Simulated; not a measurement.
The work function (top / bottom face where they differ) in a series of structures.

Cell A: a slab of Pt (fcc, Fm-3m) cut along (111), 7 atoms, hexagonal cell of 2.81 Å (6.8 Å²), symmetry P-3m1 within 0.02 Å, 13.7 Å thick under 16 Å of vacuum, in-plane vectors held at the crystal's; planes from bottom to top: Pt × 7; all atoms within 0.5 Å of the crystal's sites, in a cell too small to show a reconstruction; spin state with PBE: run without spin, k-point mesh 19×19×1.
```xyz
7
Lattice="2.8085 0.0000 0.0000 1.4043 2.4322 0.0000 0.0000 0.0000 29.7588" Properties=species:S:1:pos:R:3 pbc="T T T"
Pt     0.0000     0.0000     8.0052
Pt     1.4043     0.8107    10.3134
Pt     2.8085     1.6215    12.5938
Pt     0.0000     0.0000    14.8794
Pt     1.4043     0.8107    17.1650
Pt     2.8085     1.6215    19.4454
Pt     0.0000     0.0000    21.7536
```

Cell B: a slab of Pt (fcc, Fm-3m) cut along (111), 30 atoms, hexagonal cell of 5.62 Å (27.3 Å²), symmetry P-3m1 within 0.02 Å, 15.6 Å thick under 15 Å of vacuum, in-plane vectors held at the crystal's; planes from bottom to top: H | Pt4 × 7 | H; added, foreign or displaced atoms, above the top plane and below the bottom plane: two times H bound to 3 Pt at 1.86 Å; spin state with PBE: run without spin, k-point mesh 10×10×1.
```xyz
30
Lattice="5.6170 0.0000 0.0000 2.8085 4.8645 0.0000 0.0000 0.0000 30.9308" Properties=species:S:1:pos:R:3 pbc="T T T"
Pt     0.0282     0.0163     8.5440
Pt     1.4043     0.8107    10.8822
Pt     5.6177     1.6211    13.1823
Pt     0.0000     0.0000    15.4654
Pt     1.4043     0.8107    17.7593
Pt     5.6197     1.6199    20.0370
Pt    -0.0282    -0.0163    22.3869
Pt     1.4043     2.3996     8.5440
Pt     2.8058     3.2445    10.8939
Pt     7.0213     4.0537    13.1715
Pt     1.4043     2.4322    15.4654
Pt     2.8079     3.2434    17.7486
Pt     7.0213     4.0537    20.0487
Pt     1.4043     2.4648    22.3869
Pt     2.7803     0.0163     8.5440
Pt     4.2128     0.8076    10.8939
Pt     2.8079     1.6211    13.1823
Pt     2.8085     0.0000    15.4654
Pt     4.2128     0.8100    17.7486
Pt     2.8058     1.6199    20.0370
Pt     2.8367    -0.0163    22.3869
Pt     4.2128     2.4322     8.6036
Pt     5.6197     3.2445    10.8939
Pt     4.2128     4.0545    13.1823
Pt     4.2128     2.4322    15.4654
Pt     5.6177     3.2434    17.7486
Pt     4.2128     4.0568    20.0370
Pt     4.2128     2.4322    22.3272
H      1.4043     0.8107    23.2453
H      7.0213     4.0537     7.6856
```

Cell C: a slab of Pt (fcc, Fm-3m) cut along (111), 9 atoms, hexagonal cell of 2.81 Å (6.8 Å²), symmetry P-3m1 within 0.02 Å, 15.7 Å thick under 15 Å of vacuum, in-plane vectors held at the crystal's; planes from bottom to top: H | Pt × 7 | H; added, foreign or displaced atoms, above the top plane and below the bottom plane: two times H bound to 3 Pt at 1.86 Å; spin state with PBE: run without spin, k-point mesh 19×19×1.
```yaml
crystal:
  lattice:
    - [2.80850, 0.00000, 0.00000]
    - [1.40425, 2.43224, 0.00000]
    - [0.00000, 0.00000, 30.93084]
  atoms:
    - { symbol: Pt, position: [0.00000, 0.00000, 0.27464] }
    - { symbol: Pt, position: [0.33333, 0.33333, 0.35163] }
    - { symbol: Pt, position: [0.66667, 0.66667, 0.42607] }
    - { symbol: Pt, position: [0.00000, 0.00000, 0.50000] }
    - { symbol: Pt, position: [0.33333, 0.33333, 0.57393] }
    - { symbol: Pt, position: [0.66667, 0.66667, 0.64837] }
    - { symbol: Pt, position: [0.00000, 0.00000, 0.72536] }
    - { symbol: H, position: [0.33333, 0.33333, 0.75453] }
    - { symbol: H, position: [0.66667, 0.66667, 0.24547] }
```

All numbers come from an electronic-structure code, plane waves with PAW, its PAW set soft_1, cutoff 420 eV, 500 eV for r2SCAN. The structures are at rest with PBE, within the held lattices; other levels are single points on them. Neutral cells; Fermi-Dirac smearing of at most 0.10 eV in the solids, energies taken to zero width. The lattices are those relaxed with PBE, so at other levels the solids can be strained, which adds to the spread. Larger cells are relaxed from a start prepared with the learned potential CHGNet till forces fall under 0.03 eV/Å, which some starts already meet. No structure search was made; lower ones may exist. The runs are scalar-relativistic, without spin-orbit coupling. No correction for cell size. A dispersion term ran beside these levels; it doesn't touch the electrons. Vacuum level less Fermi level; the slabs are metallic.

**Question.** Predict the work function (top / bottom face where they differ) (eV) of each cell with r2SCAN.

**Answer.** 
```
system  r2SCAN
------  ------
A         5.74
B         5.69
C         5.30
```

With r2SCAN the top face's value is lowest for C and highest for A.

**Question.** How do the other levels compare?

**Answer.** 
```csv
system,PBE
A,5.68
B,5.61
C,5.18
```

With PBE the top face's value is lowest for C and highest for A.
